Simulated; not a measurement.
Base system: InSb in the wurtzite structure (space group P6_3mc, No. 186; a = 4.6795 Å, c = 7.7000 Å; a cell from a computed database, its experimental status unchecked).

(Cell as relaxed with PBE.)

Levels (PAW, earlier PAW set): PBE (420 eV, no spin-orbit coupling); r2SCAN (500 eV, no SOC).

Each level relaxes its own structure.

```json
[
 {"base": "volume per atom", "PBE": "36.51 Å³", "r2SCAN": "35.24 Å³"},
 {"base": "lattice parameter a", "PBE": "4.680 Å", "r2SCAN": "4.624 Å"}
]
```

It is then changed as follows: every Sb is replaced by Ga; the structure is relaxed again.

```
quantity                                      PBE              r2SCAN
-----------------------------  ------------------  ------------------
shortest interatomic distance             2.776 Å             2.715 Å
space group                    P6_3/mmc (No. 194)  P6_3/mmc (No. 194)
```

PBE's shortest interatomic distance lies 0.061 Å above r2SCAN's (2.3 %); the two agree on the space group. Neither level is exact; r2SCAN is the comparison here, not a measurement.

Whether these cells are dynamically stable was not tested. As relaxed here, InGa is a hypothetical phase, not in the database extracts checked. The base started in Cmc2_1 and relaxed to P6_3mc at this level. All final runs are without spin polarisation. This is not the structure that InSb has at room temperature and ambient pressure.
